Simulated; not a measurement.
A structure of tetragonal indium (0 0 1) on wurtzite GaN (1 0 0) (film strained to the substrate, started from cuts of the bulks and a machine-learned relaxation; slabs Ga20N20 and In12, which can lie off the formulas) off equilibrium:

```xyz
52
Lattice="10.4862 0.0000 0.0052 0.0000 3.2185 -0.0013 2.1966 -0.8128 27.1072" Properties=species:S:1:pos:R:3 pbc="T T T"
Ga     2.6020     1.5986     2.9038
Ga     7.8455     1.5987     2.9089
Ga     5.3839    -0.0108     2.2887
Ga    10.6266    -0.0103     2.2907
N      4.5828     1.5985     2.9992
N      9.8254     1.5993     3.0032
N      1.9730    -0.0109     2.0913
N      7.2164    -0.0108     2.0959
Ga     2.6068    -0.0096     5.7315
Ga     7.8500    -0.0095     5.7352
Ga     5.2546     1.5993     4.8688
Ga    10.4984     1.5995     4.8716
N      4.5844    -0.0096     5.7576
N      9.8277    -0.0095     5.7603
N      1.9702     1.5993     4.8220
N      7.2128     1.5994     4.8262
Ga     2.6125     1.5999     8.5091
Ga     7.8556     1.6000     8.5119
Ga     5.2345    -0.0093     7.6187
Ga    10.4779    -0.0093     7.6212
N      4.5821     1.6002     8.5316
N      9.8254     1.6001     8.5340
N      1.9613    -0.0095     7.5943
N      7.2043    -0.0094     7.5973
Ga     2.6286    -0.0088    11.2591
Ga     7.8722    -0.0088    11.2609
Ga     5.2248     1.6002    10.3964
Ga    10.4682     1.6000    10.3986
N      4.5869    -0.0087    11.3041
N      9.8305    -0.0089    11.3062
N      1.9597     1.6001    10.3683
N      7.2027     1.6002    10.3707
Ga     2.7547     1.6008    13.8397
Ga     7.9974     1.6011    13.8420
Ga     5.2167    -0.0083    13.2237
Ga    10.4597    -0.0087    13.2260
N      4.5872     1.6014    14.0353
N      9.8297     1.6011    14.0373
N      1.9546    -0.0089    13.1274
N      7.1970    -0.0085    13.1280
In    10.4978     0.4205    20.2575
In     3.5001     0.4216    20.2590
In     7.0108     0.4090    20.2428
In     1.7643     2.3697    18.1038
In     5.2400     2.2947    18.0950
In     8.7519     2.3554    18.1055
In    10.4764     0.4962    25.2159
In     3.4729     0.4598    25.1982
In     6.9699     0.4351    25.1668
In    12.2387     2.1753    23.0432
In     5.2345     2.2204    23.0334
In     8.7572     2.2338    23.0500
```

These are PBE (plane waves to 420 eV, PAW) values and carry that method's errors. No spin–orbit coupling; the runs are not spin-polarised. Its k-point mesh 3×8×1, Fermi–Dirac width 0.05 eV.

### Question
What forces act on the atoms (eV/Å, in the order given), and what is the pressure?

### Answer
```tsv
atom	Fx	Fy	Fz
Ga1	-0.064	0.000	-0.163
Ga2	-0.103	0.001	-0.167
Ga3	0.238	0.000	0.167
Ga4	0.248	0.001	0.245
N5	-0.266	0.004	-0.624
N6	-0.243	-0.002	-0.669
N7	-0.101	0.003	-0.127
N8	-0.049	0.001	-0.121
Ga9	-0.041	-0.001	-0.010
Ga10	-0.052	-0.001	-0.019
Ga11	0.105	-0.001	0.301
Ga12	0.106	0.000	0.316
N13	-0.003	0.000	-0.055
N14	0.000	0.000	-0.064
N15	0.087	0.000	0.156
N16	0.095	0.000	0.163
Ga17	-0.015	0.001	-0.024
Ga18	-0.014	0.001	-0.029
Ga19	-0.015	-0.001	0.005
Ga20	-0.013	-0.001	0.011
N21	0.037	0.001	-0.082
N22	0.033	0.001	-0.086
N23	0.035	-0.001	0.100
N24	0.037	-0.001	0.107
Ga25	0.102	0.000	-0.317
Ga26	0.111	0.000	-0.320
Ga27	-0.045	0.000	-0.006
Ga28	-0.042	0.000	-0.003
N29	0.091	0.001	-0.145
N30	0.084	0.002	-0.147
N31	-0.001	0.000	0.076
N32	-0.003	0.000	0.081
Ga33	0.223	0.003	-0.181
Ga34	0.262	0.002	-0.238
Ga35	-0.081	0.001	0.142
Ga36	-0.078	0.004	0.170
N37	-0.060	0.004	0.142
N38	-0.093	0.001	0.109
N39	-0.254	0.006	0.637
N40	-0.257	0.003	0.680
In41	0.013	0.208	0.795
In42	0.016	0.197	0.811
In43	-0.045	0.205	0.856
In44	-0.008	-0.198	-0.740
In45	-0.005	-0.165	-0.672
In46	0.033	-0.205	-0.739
In47	0.026	0.045	0.606
In48	0.024	0.065	0.636
In49	0.009	0.105	0.664
In50	-0.041	-0.066	-0.752
In51	-0.013	-0.114	-0.735
In52	-0.010	-0.112	-0.742
```

Pressure: 1.04 GPa.
